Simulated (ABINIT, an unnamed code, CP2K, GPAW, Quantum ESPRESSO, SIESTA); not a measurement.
Code comparison for a (100) slab of Si (cut from a parent of space group no. 227; 4 atoms in the cell)

Self-consistent single point.

```xyz
4
Lattice="3.8493 0.0000 0.0000 -3.8493 3.8493 0.0000 0.0000 0.0000 18.0828" Properties=species:S:1:pos:R:3 pbc="T T T"
Si     1.9264     0.0100     7.0595
Si    -1.9618     1.9484    11.0020
Si     0.0097     1.9050     9.7453
Si     0.0257    -0.0141     8.3589
```

Shared settings, as the unnamed code writes them: kpoints.mp_grid.grid = 8 6 1; scf.occupations.method = gaussian; scf.occupations.width = 0.1 eV. Potentials and cutoffs stand in the table.

```tsv
code	model	largest force (eV/Å)	cutoff
ABINIT	LDA (PW92), norm-conserving pseudopotentials (PseudoDojo nc-sr-04 LDA standard)	0.688	435 eV
unnamed code	LDA (PW92), PAW files made with PBE	0.708	default
Quantum ESPRESSO	LDA (PW92), PseudoDojo standard norm-conserving (LDA) pseudopotentials	0.687	35 Ry
SIESTA	LDA PW92, numerical atomic orbitals DZP, PseudoDojo LDA standard norm-conserving potentials (rewritten from UPF to PSML)	0.789	grid 400 Ry
GPAW	LDA (Perdew-Wang 92), GPAW PAW datasets LDA (gpaw-data 1.0.1)	0.727	600 eV
CP2K	LDA (Pade form), GPW, DZVP-MOLOPT-SR-GTH basis, GTH-PADE potentials (GTH_POTENTIALS)	0.693	grid 400 Ry
```

Size of the force on each atom (eV/Å): Sizes of forces hide their directions.

```tsv
code	Si1	Si2	Si3	Si4
ABINIT	0.295	0.688	0.671	0.283
unnamed code	0.305	0.708	0.676	0.285
Quantum ESPRESSO	0.293	0.687	0.682	0.287
SIESTA	0.351	0.789	0.760	0.322
GPAW	0.316	0.727	0.684	0.288
CP2K	0.294	0.693	0.665	0.285
```

On the unnamed code's run: spin polarisation is off, though cut faces can carry moments; the slab shows no gap.

The spread over the programs that give each value: largest force within 0.102 eV/Å.

SIESTA and CP2K use small atom-centred bases, whose incompleteness enters pressures, forces and empty levels differently from a plane-wave cutoff. In the force vectors, SIESTA (by 0.107) lies more than 0.08 eV/Å from the median of the plane-wave programs.

The starting cell comes from a database of computed structures (which also holds hypothetical and non-ambient phases and stackings), without a prior relaxation at this level. The slab is cut from that crystal, and its faces are unrelaxed. Its atoms were displaced at random.

Keys are those of the unnamed code.
